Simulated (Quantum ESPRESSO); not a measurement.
Quantum ESPRESSO is run on BN (P6_3mc, 8 atoms in the cell), and the run fails. The aim is a self-consistent single point with DFT, PBE, plane waves, PseudoDojo standard norm-conserving (PBE) pseudopotentials.

Cell that was meant: a = 2.5881 Å, b = 2.5881 Å, c = 8.4727 Å, α = 90.00°, β = 90.00°, γ = 120.00°.

Part of the input:

```fortran
   ecutwfc = 85
   occupations = 'smearing'
   smearing = 'methfessel-paxton'
/
&ELECTRONS
   conv_thr = 1e-10
   mixing_beta = 0.7
```

Log, with long lists cut:

```
 %%%%%%%%%%%%%%%%%%%%%%%%%%%%%%%%%%%%%%%%%%%%%%%%%%%%%%%%%%%%%%%%%%%%%%%%%%%%%%
     Error in routine  set_occupations (1):
      smearing requires a value for gaussian broadening (degauss)
 %%%%%%%%%%%%%%%%%%%%%%%%%%%%%%%%%%%%%%%%%%%%%%%%%%%%%%%%%%%%%%%%%%%%%%%%%%%%%%

     stopping ...
```

### Question
Read the log: what does the program object to, and what is the fix?

### Answer
The fault is smearing without a width. A smearing function needs a non-zero width. To fix it, give the width. The program stopped before any SCF iteration.

An input that runs soundly differs in these lines (not the only fix; some lines may just follow from the change or write a value another way):
```diff
+   degauss = 0.0147
```

With that input, the run converged in 14 iterations: free energy E − TS -1458.7031 eV; top of the valence band (on the code's own zero) 10.61 eV; gap on the k-point mesh 5.50 eV; pressure -10.96 GPa; largest force (vector length) 0.429 eV/Å (DFT, PBE, plane waves, PseudoDojo standard norm-conserving (PBE) pseudopotentials).

On the sound input: the starting cell was generated: these elements placed on a structure prototype, without a prior relaxation; it need not be a known phase or ordering of this composition. Its lattice was rescaled by a random factor within 2.5 % of one. With a pressure of about -11 GPa the cell is away from its equilibrium volume at this level.
